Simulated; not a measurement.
Take Mg2Ge in the anti-fluorite structure (space group Fm-3m, No. 225; a = 6.421 Å) as the base. Axes: x, y, z lie along the cube axes.

Computed with Kohn–Sham DFT with the PBE functional, run with PAW and 420 eV plane waves, no spin-orbit coupling.

For the base:

The smallest direct gap comes out as 0.95 eV and the electron mass is 0.55 mₑ along k, 0.19 mₑ across (at X).

One thing is altered: uniaxial strain ε_zz = +3.00 %, all other strain components held at zero; the atoms relax in the strained cell.

Question: Estimate the effect on the smallest direct gap and electron mass.

Answer: The smallest direct gap falls by 0.22 eV to 0.73 eV; the electron mass goes from 0.55 mₑ along k, 0.19 mₑ across (at X) to 0.54 mₑ along x, 0.19 mₑ along y, 0.20 mₑ along z (at X).

Masses are band curvatures over ±0.01 Å⁻¹ around the edge. Along k means along the line from Γ to the band edge. Stability against distortions was not tested. A zero or small gap of Mg2Ge can be the functional's error rather than a property of the material.
